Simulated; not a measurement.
Consider this model of amorphous Ti$_{24}$Si$_{24}$O$_{3}$. The frame is taken from the quench, at a set temperature of 300 K (mean kinetic temperature of the stretch 327 K), run with the CHGNet potential and a short-range wall. O atoms were pushed apart under 1.9 Å during the dynamics, to hinder bonds among them. The volume is set by the preparation, not predicted. It is a model cell: composition and starting density were chosen by hand, and all elements were melted together. Formal charges leave 186 electrons over. Levels lie close to the Fermi energy in this frame, and no moments were tried. The stretch lasted under a few ps.

```
Ti8OSi8
1.0
    9.24545     0.00000     0.00000
    0.00000     9.24545     0.00000
    0.00000     0.00000     9.24545
Ti Si O
24 24 3
Direct
  0.57528   0.65929   0.67937
  0.90121   0.57033   0.08628
  0.90681   0.33383   0.86711
  0.78816   0.06873   0.97205
  0.08752   0.04194   0.98485
  0.24643   0.22684   0.20824
  0.64413   0.59757   0.26169
  0.23601   0.34209   0.90890
  0.34156   0.51332   0.38931
  0.72729   0.30772   0.19201
  0.98420   0.07130   0.28059
  0.98370   0.43671   0.36015
  0.06819   0.82382   0.71578
  0.32949   0.11122   0.69302
  0.14954   0.75856   0.17815
  0.48188   0.22069   0.41690
  0.99072   0.17861   0.63628
  0.22375   0.96732   0.45892
  0.37981   0.93169   0.19318
  0.55187   0.27810   0.86758
  0.33588   0.80952   0.87726
  0.68378   0.96444   0.29963
  0.12771   0.49704   0.64833
  0.63762   0.77877   0.99154
  0.20844   0.26927   0.48310
  0.12377   0.62157   0.92948
  0.78374   0.86677   0.75427
  0.30351   0.73285   0.60026
  0.87474   0.73525   0.31592
  0.40867   0.54143   0.86566
  0.47110   0.76879   0.40816
  0.85242   0.63018   0.80163
  0.40592   0.37643   0.65197
  0.62911   0.44180   0.46936
  0.66525   0.49808   0.96343
  0.11383   0.69894   0.45530
  0.54960   0.13554   0.12578
  0.52884   0.97077   0.54709
  0.45411   0.39944   0.13455
  0.84946   0.44372   0.61080
  0.77650   0.19946   0.44449
  0.87416   0.92479   0.51422
  0.40489   0.65734   0.11497
  0.35096   0.09673   0.95951
  0.00024   0.28894   0.10553
  0.56128   0.99724   0.81700
  0.16704   0.48985   0.16414
  0.88845   0.86591   0.11178
  0.13673   0.02024   0.66376
  0.96378   0.13360   0.83708
  0.17952   0.00078   0.24369
```

The numbers are results of PBE, scalar-relativistic without spin-orbit coupling (plane waves to 420 eV, PAW), not measurements. Sampling: one k-point at (1/4, 1/4, 1/4); Fermi-Dirac width 0.1 eV; no spin polarisation. One k-point is coarse where levels lie close to the Fermi energy, as here: forces can move by some tenths of an eV/Å on a denser mesh.

What static pressure (without the ions' kinetic part) does the frame have on this sampling and cutoff?

-1.43 GPa

List the forces that the calculation returns.


| atom | Fx | Fy | Fz |
|---|---|---|---|
| Ti1 | -0.06 | -0.27 | -0.40 |
| Ti2 | -0.22 | 0.06 | 0.13 |
| Ti3 | -0.87 | 1.83 | -0.08 |
| Ti4 | -0.32 | 0.29 | -0.24 |
| Ti5 | 0.98 | 0.26 | 0.28 |
| Ti6 | 0.44 | -0.64 | 0.25 |
| Ti7 | -0.88 | 0.73 | -1.26 |
| Ti8 | -0.98 | -0.23 | 0.47 |
| Ti9 | -0.22 | 0.07 | 0.32 |
| Ti10 | 1.09 | 0.94 | -0.47 |
| Ti11 | -1.18 | 0.81 | 0.56 |
| Ti12 | -0.04 | -0.36 | 0.33 |
| Ti13 | 0.14 | 0.30 | -0.49 |
| Ti14 | -0.15 | -0.11 | 0.42 |
| Ti15 | -1.17 | 0.71 | 0.38 |
| Ti16 | 0.15 | -0.92 | -1.10 |
| Ti17 | 0.53 | -0.12 | -1.38 |
| Ti18 | -0.75 | 0.00 | 0.15 |
| Ti19 | 0.64 | 0.07 | -0.62 |
| Ti20 | 0.21 | -0.04 | 0.37 |
| Ti21 | 0.02 | 0.29 | 0.49 |
| Ti22 | 0.09 | -0.51 | 0.17 |
| Ti23 | -0.21 | 0.06 | 0.49 |
| Ti24 | 0.01 | -0.02 | -0.04 |
| Si25 | -0.06 | 0.69 | -0.54 |
| Si26 | 0.05 | -0.22 | -1.06 |
| Si27 | 0.05 | 0.20 | -0.39 |
| Si28 | 1.61 | -0.28 | 1.72 |
| Si29 | 0.40 | -0.39 | 1.22 |
| Si30 | 0.50 | 0.36 | -0.13 |
| Si31 | 0.23 | 0.23 | -0.56 |
| Si32 | 0.90 | -0.65 | 0.57 |
| Si33 | -0.32 | 0.77 | -0.71 |
| Si34 | 0.53 | -0.60 | 0.60 |
| Si35 | 1.05 | 0.17 | 0.57 |
| Si36 | -1.68 | -0.29 | -0.52 |
| Si37 | -0.85 | -1.13 | 0.03 |
| Si38 | -0.13 | 0.36 | 0.13 |
| Si39 | 0.27 | -0.58 | 0.38 |
| Si40 | -0.11 | -0.42 | 0.50 |
| Si41 | 0.05 | 0.12 | 0.50 |
| Si42 | 0.10 | 0.33 | -0.54 |
| Si43 | -0.32 | 1.22 | 0.23 |
| Si44 | 0.11 | -0.48 | 0.52 |
| Si45 | -0.38 | 0.14 | 1.06 |
| Si46 | -0.42 | -0.65 | 0.12 |
| Si47 | 0.76 | -0.60 | -0.41 |
| Si48 | -0.02 | -0.05 | -1.61 |
| O49 | 0.80 | -0.46 | -0.15 |
| O50 | -1.14 | -0.58 | 0.44 |
| O51 | 0.75 | -0.37 | -0.70 |
(forces in eV/Å)
